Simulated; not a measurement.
## How the bulk modulus of K₂PtCl₆ (model structure, from the K2PtCl6 type, Fm-3m, No. 225) moves with the method

No measured value is used here.

```
level (code)     value (GPa)  cell (Å³/atom)
---------------  -----------  --------------
LDA            25.2           23.30
PBEsol         15.6           25.54
r²SCAN            ?           26.13
```

Task: Some entries are withheld; supply them.

Result: 
- r²SCAN, value (GPa): 17.4

Density-functional levels without +SOC have no spin–orbit coupling. LDA, PBEsol, r²SCAN: the bulk modulus is −V dP/dV from two relaxed cells at ±2 % in volume. Each level is taken at its own relaxed cell. Cutoffs differ between the levels. The program's density-functional and Hartree–Fock values are scalar-relativistic unless marked +SOC, with PAW data made under PBE.

A model structure was made by putting elements into a prototype or built by hand; it is no filed structure, need not be a known phase, and can be a saddle point held by its symmetry.
